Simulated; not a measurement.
Formation energy of the neutral V_Si in Si (diamond, Fd-3m): levels of theory

We look at the formation energy of the neutral V_Si in Si (diamond, Fd-3m). Reaction: 215 Si (diamond) → cell A.

A: a supercell of 216 sites of Si (diamond, Fd-3m) with one empty Si site amid 4 Si; spin state with PBE: net moment 2.0 μB a cell. This is a triplet; the known ground state of this vacancy is a non-magnetic singlet whose four neighbours draw together in pairs (Jahn-Teller distortion), and these runs did not reach it.

Method: PAW, neutral cells at 0 K with nuclei at rest, on structures from PBE. The program runs with its default PAW set. Other levels take these structures. The lattices are those relaxed with PBE, so at other levels the solids can be strained, which adds to the spread. Larger cells are relaxed from a start prepared with the learned potential CHGNet till forces fall under 0.03 eV/Å, which some starts already meet. A D3(BJ) dispersion term was computed with PBE only, and is left out of the value named plain PBE. The PAW files were made for PBE and serve at the other functionals too. Space groups of crystals are read within 0.01 Å. No search over spin orders was made beyond those shown. The supercells are sampled at the Γ point alone. Mesh and cell size may move defect energies by 0.1 eV or more.

```json
[
 {"Functional": "PBE", "value (eV)": "3.57"},
 {"Functional": "PBE+D3(BJ)", "value (eV)": "3.39"},
 {"Functional": "LDA", "value (eV)": "3.83"},
 {"Functional": "PBEsol", "value (eV)": "(withheld)"},
 {"Functional": "RPBE", "value (eV)": "3.48"}
]
```

### Question
Fill in the missing entries.

### Answer

- PBEsol, value (eV): 3.66

The levels shown span 0.44 eV, from PBE+D3(BJ) (3.39) to LDA (3.83).
